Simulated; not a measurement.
Worked example: self-consistent single point of Y (P6_3/mmc, 2 atoms in the cell) in the unnamed code

Method of the run: PBE, harder PAW files (source: dft) (plane waves; the unnamed code).

Input:

Unnamed-code input:
```yaml
crystal:
  lattice:
    - [3.705222, 0.000000, 0.000000]
    - [-1.852611, 3.208816, 0.000000]
    - [0.000000, 0.000000, 5.980282]
  atoms:
    - { symbol: Y, position: [0.333333, 0.666667, 0.250000], spin: 1.0 }
    - { symbol: Y, position: [0.666667, 0.333333, 0.750000], spin: 1.0 }
basis:
  ecutwfc: 30.9 Ry
kpoints:
  mp_grid:
    grid: [7, 7, 4]
hamiltonian:
  xc: pbe
  pseudopotentials:
    kind: paw
    source: dft
magnetization:
  spin_polarized: true
scf:
  occupations:
    method: gaussian
    width: 0.02 Ry
output:
  forces: true
  eigenvalues: true
  stress: true
```

The program printed (abridged):

```
WARN the atoms were moved onto the symmetric positions of the space group found under crystal.symmetry.tolerance 1.0e-5 (fractional …
Pseudopotentials: kind: paw
Pseudopotential: Y, paw, valence charge 11
Crystal: 2 atoms, lattice volume = 71.102 Å³
Basis set: ecut = 420.4159175005146 eV, 1387 PW (Γ), exchange–correlation on 50×50×80 points (8 copies of the dense FFT grid, shifted against one another)
Bands: 16, of which v1, the nominal top of the filled ones, is band 11 counted from 1 (10 counted from 0)
Symmetry: 24 space group operations
Space group: P63/mmc (ITA 194), of the structure as read, at distance tolerance 4.1e-5 Å
Magnetic group: BNS 194.263 (UNI 1493), of the structure as read, at distance tolerance 4.1e-5 Å
k-points: 24 of 196
Initial density: superposition of atomic densities (chi_scale 0.1, normalization cell)
Starting moments: Σ|m| = 2 μB on 2 of 2 sites
Initial wavefunctions: pseudopotential atomic-orbital guess
Eigensolver: davidson
Functional: x = pbe(κ = 0.804, μ = 0.2195149727645171), c = pbe(β = 0.06672455060314922)
iter 1 solved again at ethr=8.97e-4 eV; its pass at ethr=3.10e-3 eV (dr2=1.97e-1 eV) is discarded
SCF iter   1: F=—  HF=-7698.391495 eV  |F-HF|=—  |Δ(HF+E_count)|=         —  Δρ=1.71e-2 (↑1.71e-2 ↓9.14e-3)  dr2=1.97e-1  dr2_m=9.64e-2  M=1.038 μB ∫|m|=1.038 μB  β_m=0.30  ethr=8.97e-4  ⟨swp⟩=1.0  Hψ=4438  notcnv=0
all-band conjugate gradients solve this SCF's bands
preconditioner: auto → Kerker (q_TF=auto, 2.244 Å⁻¹)
spin=Collinear: Kerker preconditioning applied to the charge; magnetization (m = ρ↑ − ρ↓) channel mixes plain (no charge-response kernel on spin).
SCF iter   2: F=—  HF=-7698.425765 eV  |F-HF|=—  |Δ(HF+E_count)|=   3.43e-2  Δρ=1.30e-2 (↑1.30e-2 ↓6.91e-3)  dr2=1.28e-1  dr2_m=5.34e-2  M=0.956 μB ∫|m|=0.957 μB  β_m=0.30  ethr=8.96e-4  ⟨swp⟩=1.0  Hψ=768  notcnv=0
SCF iter   3: F=—  HF=-7698.429021 eV  |F-HF|=—  |Δ(HF+E_count)|=   3.26e-3  Δρ=7.33e-3 (↑6.36e-3 ↓7.33e-3)  dr2=4.43e-3  dr2_m=2.87e-2  M=0.868 μB ∫|m|=0.868 μB  β_m=0.30  ethr=5.84e-4  ⟨swp⟩=2.4  Hψ=1276  notcnv=0
   [... lines left out ...]
SCF iter  13: F=—  HF=-7698.483981 eV  |F-HF|=—  |Δ(HF+E_count)|=   2.64e-5  Δρ=2.41e-5 (↑2.41e-5 ↓1.30e-5)  dr2=4.96e-7  dr2_m=1.87e-7  M=0.016 μB ∫|m|=0.017 μB  β_m=0.99  ethr=1.07e-8  ⟨swp⟩=3.0  Hψ=1481  notcnv=0
SCF iter  14: F=—  HF=-7698.483987 eV  |F-HF|=—  |Δ(HF+E_count)|=   5.92e-6  Δρ=4.32e-6 (↑4.32e-6 ↓2.36e-6)  dr2=5.98e-8  dr2_m=1.25e-9  M=0.001 μB ∫|m|=0.001 μB  β_m=0.99  ethr=4.55e-10  ⟨swp⟩=4.6  Hψ=4425  notcnv=0
SCF iter  15: F=—  HF=-7698.483987 eV  |F-HF|=—  |Δ(HF+E_count)|=   1.99e-8  Δρ=6.95e-7 (↑6.19e-7 ↓6.95e-7)  dr2=5.97e-10  dr2_m=1.37e-10  M=-0.000 μB ∫|m|=0.000 μB  β_m=1.00  ethr=2.72e-10  ⟨swp⟩=4.4  Hψ=2496  notcnv=0
SCF iter  16: F=-7698.483987 eV  HF=-7698.483987 eV  |F-HF|=1.55e-11  |Δ(HF+E_count)|=   1.45e-9  Δρ=9.08e-8 (↑5.90e-8 ↓9.08e-8)  dr2=8.74e-12  dr2_m=1.35e-12  M=0.000 μB ∫|m|=0.000 μB  ethr=2.71e-12  ⟨swp⟩=3.0  Hψ=1640  notcnv=0
SCF 1 converged in 16 iterations: F = -7698.483987 eV  dr2 = 8.74e-12
WARN: the starting moments were not kept: the SCF closed with an absolute magnetisation of 3.6e-6 μB, where they sum to 2 μB in size (2 sites) …
SCF converged after 16 iterations
Magnetization: 0.0000 μB (11.0000 up, 11.0000 down)
Absolute magnetization: 0.0000 μB (∫|ρ↑−ρ↓|, with the PAW one-centre terms)
Spin contamination: 0.0000 ħ² per cell (⟨S²⟩ above its minimum at these occupations)
Per-site moments (μB) at R_I (Å): [(2.691656159265776e-7, 1.516585071784149), (2.6916561588790075e-7, 1.516585071784149)]
Free energy (F): -7698.483987 eV
Harris-Foulkes:  -7698.483987 eV  (|F-HF|=1.55e-11)
Internal energy: -7698.336376 eV  (E = F + TS)
E sigma→0 (E₀):  -7698.410182 eV
Entropy (-TS):   -0.147612 eV (-73.806 meV/atom)
Fermi energy:    8.613725 eV
--- Per-component energies (eV) ---
  E_band       = -262.707667
  E_kinetic    = 695.558398
  E_local      = -1692.454259  (includes V_loc(G=0)·N_el)
  E_nonlocal   = 414.552088
  E_hartree    = 384.198245
  E_xc         = -517.986417
  E_vxc        = -465.900841  (∫ρ·V_xc dr)
  E_paw        = -5451.825824  (= ΣΔE_a, less E_core_relax)
  E_vpaw       = 17.140711  (= ΣTr[D̂ρ^β], less what the cores' own moments, if any, meet on the grid)
  E_core_relax = -0.000003  (the energy of the cores' relaxation)
  E_aug_tail   = -0.000254  (compensation charges beyond the density's cutoff)
  E_ewald      = -1530.378348
  E_smearing   = -0.147612  (= −TS)
  E_closure    = 0.000000  (closes the sum)
  Σ components = -7698.483987   (vs F -7698.483987, Δ=0.00e0)
--- Forces (eV/Å), atoms counted from 1 ---
  atom   1  Y      0.00000000     0.00000000     0.00000000
  atom   2  Y     -0.00000000    -0.00000000     0.00000000
  max |Σ_I F_I| component: 1.39e-17 eV/Å
--- Stress (GPa, compression-positive) ---
       -2.160189      -0.000000       0.000000
        0.000000      -2.160189       0.000000
        0.000000       0.000000      -3.748898
  P = ⅓ Tr σ = -2.6898 GPa (-26.898 kbar)
  The stress holds the Pulay correction. Without it, at fixed plane waves, as pw.x and ABINIT print it: P = -2.6915 GPa
--- Band table (eV; the first three rows and the last of 48) ---
  k-point 0 ↑: bands = ["-34.2531", "-34.2069", "-14.4361", "-14.0725", "-14.0725", "-14.0127", "-14.0127", "-14.0070", "4.0796", "6.8155", "9.1105", "10.3223", "10.3223", "10.3734", "10.8187", "10.8187"]
  k-point 1 ↑: bands = ["-34.2464", "-34.2137", "-14.3756", "-14.0724", "-14.0638", "-14.0638", "-14.0215", "-14.0215", "4.4317", "6.4011", "9.0524", "10.0565", "10.2223", "10.2223", "10.5932", "10.5932"]
  k-point 2 ↑: bands = ["-34.2301", "-34.2301", "-14.2264", "-14.2264", "-14.0427", "-14.0427", "-14.0427", "-14.0427", "5.3603", "5.3603", "9.4177", "9.4177", "10.2814", "10.2814", "10.2814", "10.2814"]
  k-point 23 ↓: bands = ["-34.1999", "-34.1999", "-14.3566", "-14.3566", "-14.2312", "-14.2312", "-14.0855", "-14.0855", "7.8144", "7.8144", "8.6586", "8.6586", "9.0026", "9.0026", "11.0533", "11.0533"]
```

The run converged in 16 iterations.

The starting cell comes from a database of computed structures (which also holds hypothetical and non-ambient phases and stackings), without a prior relaxation at this level. Its lattice was rescaled by a random factor within 2.5 % of one. The starting moments vanished: the run ended non-magnetic. The program warned that a starting moment was not kept. The unnamed code's pressure includes its estimate of the finite-basis (Pulay) stress.
